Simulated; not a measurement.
A (0001) superlattice of 10 layers of ZnO and 4 of CdO (both in the wurtzite type), in-plane lattice that of ZnO; the cell holds Zn10O14Cd4 (CdO held in this type, which need not be the stable form). The layers are 26.5 Å (ZnO) and 12.9 Å (CdO) thick, and the averaged potential energy of an electron has a slope of +4.3 MV/cm × e in ZnO.

Computed with PBE (plane waves to 420 eV, PAW). Scalar-relativistic, without spin–orbit coupling. At this level the superlattice has no gap (its band edges overlap by 0.03 eV), nor has the strained CdO alone, so free carriers can screen part of the fields, and the slopes aren't those of an insulating superlattice. Its k-point mesh 12×12×1, Fermi–Dirac width 0.01 eV.

### Question
What slope does periodicity ask of CdO if the potential steps at the two interfaces cancel, and what drop builds up across ZnO?

### Answer
The potential must return over a period, so the slope in CdO is −(+4.3) × 26.5 / 12.9 ≈ -9 MV/cm × e if the steps at the two interfaces cancel; the supercell shows -9.8. The drop across ZnO is about 1.1 eV.
